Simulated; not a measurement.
# The (11-21) surface of beta Si3N4 in its 1x1 cell (cut with top plane 2 Si, bottom plane 2 Si), outermost plane spacing 0.19 Å in the ideal cut (in the relaxation 2 N–Si, 2 Si–Si bonds formed; N ended outermost)

All values below come from r2SCAN, at the PBE geometry (plane waves to 500 eV, PAW).

Slab: 70 atoms, N40Si30, 11.1 Å thick at the start; k 4x4x1, smearing 0.025 eV, dipole-corrected; single point; on the structure that PBE left under its start's symmetry; no spin, no spin-orbit, no U.

```yaml
surface energy (mean of both faces): 3.03 J/m²
ionisation potential (bulk valence edge below the top vacuum level): 6.11 eV
electron affinity (the ionisation potential less the bulk band gap): 1.21 eV
gap_of_the_slab_on_its_k_mesh: 2.13 eV
highest_filled_level_below_the_top_vacuum_level: 5.66 eV
cost: roughly 6 core-minutes
```
